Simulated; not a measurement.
Start from BP in the zinc blende structure (space group F-43m, No. 216; a = 4.520 Å).

Levels (PAW, earlier PAW set): PBEsol (420 eV, no spin-orbit coupling); HSE06+SOC (420 eV, noncollinear with spin-orbit coupling).

Its gap is 1.11 eV with PBEsol and 1.93 eV with HSE06+SOC.

Now apply this change: Bi takes the place of P on all its sites; the structure is relaxed again.

With PBEsol the gap becomes 0.43 eV.

Q: If the HSE06+SOC correction stayed the same, what would the HSE06+SOC gap be, and what does the HSE06+SOC run give?

A: A rigid correction of +0.82 eV gives 1.25 eV. The HSE06+SOC run gives 0.75 eV, so the correction itself changes by -0.50 eV.

Single points use the geometry relaxed with PBEsol. HSE06 gaps are upper bounds (no full band path). Differences between runs with and without spin-orbit coupling are approximate. With Bi present, leaving out spin-orbit coupling can change the band edges. No phonon test of stability was made. As relaxed here, BiB is a hypothetical phase, not in the database extracts checked.
